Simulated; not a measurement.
Adsorption energy and surface dipole of Cl on the 1x1 (111) surface of fcc Ir, one in a 2x1 cell, started at the site 'hollow Ir-Ir-Ir over Ir at depth 4.4 Å', worked from the runs' numbers; total energies count from the potentials' own zero.

Level of theory: PBE (plane waves to 420 eV, PAW).

Set-up: 9 atoms, 6.6 Å thick at the start under the adsorbate (thin: gaps and levels are the slab's own); mesh 6x12x1; 0.1 eV smearing; dipole correction on; 4 atoms held, the rest relaxed; held to the start's symmetry, so lower structures may exist; no spin, no spin-orbit, no U, no dispersion correction. Cl left the hollow in the relaxation and ended on top of one Ir atom, 2.31 Å from it, so the results are those of the top site. In PBE it is, or lies within 0.03 eV of, the lowest of the starts that converged.

```tsv
quantity	value
slab with the adsorbate	-96559.247 eV
clean slab, same cell and mesh	-95478.847 eV
reference, ½ Cl2(g)	-1079.444 eV
area of the cell	12.98 Å²
change of the step from the bottom to the top vacuum level	0.229 eV
```

Q: What is the adsorption energy against this reference?

A: E(slab + adsorbate) − E(slab) − E(reference) = -0.96 eV, so in this state the adsorbate is more stable than in the reference, at a coverage of 7.71 a nm².
